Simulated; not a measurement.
The parent structure is Ag2O (space group Pn-3m, No. 224; a = 4.8124 Å). Axes: x, y, z lie along the cube axes.

All numbers come from DFT with PBE, PAW potentials and a 420 eV plane-wave cutoff, no spin-orbit coupling.

Base values:

```
Item                            Result
-----------------------------  -------
Pressure                       0.0 GPa
Shortest interatomic distance  2.084 Å
Band gap                          zero
```

It is then changed as follows: biaxial strain +1.80 %, plane normal [001], relaxed out of plane (Cartesian); in-plane vectors clamped, the third vector and the atoms free.

Q: Estimate the effect on the energy relative to the base.

A: The energy increases by 0.5 meV/atom.

Q: How does this affect the pressure?

A: The pressure (mean of the normal stresses, compression positive) goes from zero to -0.2 GPa.

Q: Estimate the effect on the shortest interatomic distance.

A: The shortest interatomic distance goes up by 0.002 Å, from 2.084 Å to 2.086 Å.

Q: Estimate the effect on the band gap.

A: The band gap stays zero.

The mesh was chosen for an insulator and is coarse for the gapless case. No phonon test of stability was made. No Hubbard U is applied, and correlation can decide whether such a compound is a metal. The final runs are not spin-polarised. The zero or small gap of Ag2O can change with the level of theory.
